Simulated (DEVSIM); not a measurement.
abrupt InP n-p junction

Structure: abrupt InP n-p junction, at 250 K.

```tsv
layer (left to right)	material	thickness (μm)	Nd (cm⁻³)	Na (cm⁻³)	τn (s)	τp (s)
1	InP	12.0	1.5e16	-	7.7e-9	7.7e-9
2	InP	18.0	-	1.6e17	7.7e-9	7.7e-9
```

Left contact: ohmic. Right contact: ohmic. Voltage is applied to the left contact. Recombination: SRH at mid-gap, radiative. Mobility is constant in doping.

This is a model device: material constants are rounded textbook-type values typed into the input, and sizes, dopings and lifetimes were drawn at random. Values at 300 K; Nc and Nv go as T^1.5, mobilities as T to minus their exponent, the gap by Varshni's rule with the affinity fixed.

```tsv
parameter	InP
gap (eV)	1.344
affinity (eV)	4.38
permittivity	12.5
Nc (cm⁻³)	5.7e17
Nv (cm⁻³)	1.1e19
μn (cm²/Vs)	5200
μp (cm²/Vs)	170
T exponent of μn	2
T exponent of μp	2
B (cm³/s)	1.2e-10
Varshni α (eV/K)	0.000363
Varshni β (K)	162
```

DEVSIM, 1D drift-diffusion, Boltzmann statistics, complete ionisation; no tunnelling, impact ionisation, image-force lowering or self-heating.

```yaml
potential_step_across_the_device_at_zero_bias: 1.202 V
largest_field_in_the_device_at_zero_bias: 68000 V/cm
Dark forward voltage at 1 A/cm²: 1.050 V
Dark forward voltage at 100 A/cm²: 1.182 V
```

Dark reverse current:

```tsv
V (V)	J (A/cm²)
0.04	4.9e-13
0.10	9.9e-13
0.20	1.7e-12
0.30	2.4e-12
0.40	3.0e-12
0.60	4.1e-12
0.80	5.2e-12
1.00	6.2e-12
1.30	7.5e-12
1.60	8.8e-12
2.00	1.0e-11
```

Dark forward current:

(V (V), J (A/cm²)): (-0.05, -1.3e-12); (-0.10, -5.4e-12); (-0.20, -6.2e-11); (-0.25, -2.0e-10); (-0.35, -2.2e-9); (-0.40, -7.3e-9); (-0.50, -8.0e-8); (-0.55, -2.7e-7); (-0.65, -3.0e-6); (-0.70, -1.0e-5); (-0.80, -0.00013); (-0.85, -0.00051); (-0.95, -0.015); (-1.00, -0.11); (-1.10, -8.4); (-1.15, -47); (-1.25, -350); (-1.30, -640); (-1.40, -1500); (-1.45, -2100)
